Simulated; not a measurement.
## A computed series for HfO2: pressure series

Consider HfO2 in the fluorite structure (space group Fm-3m, No. 225; a = 5.044 Å).

Cell and atoms are relaxed at each pressure.

Method: PBEsol, spin-orbit coupling left out.

| pressure (GPa) | volume per atom (Å³/atom) |
|---|---|
| -1 | 10.733 |
| 0 | 10.693 |
| 0.9 | ? |
| 2.1 | 10.610 |
| 4.5 | 10.518 |
| 9 | 10.358 |
| 15 | 10.162 |
| 22.5 | 9.941 |
| 30 | 9.741 |

Q: Fit the third-order Birch–Murnaghan form P(V) = (3B₀/2)[(V₀/V)^(7/3) − (V₀/V)^(5/3)]·[1 + (3/4)(B₀′ − 4)((V₀/V)^(2/3) − 1)] (squares taken in P) to the rows shown and predict the withheld row.

A: Least squares on the printed values gives V₀ = 10.693 Å³/atom, B₀ = 265 GPa, B₀′ = 4.2; this predicts 10.657 Å³/atom, and the run gives 10.657 Å³/atom, in agreement.

Load acts through the strain it causes; cell and atoms are relaxed under it. No phonon test of stability was made. No other phases were tried under pressure. This is not the structure that HfO2 has at room temperature and ambient pressure.
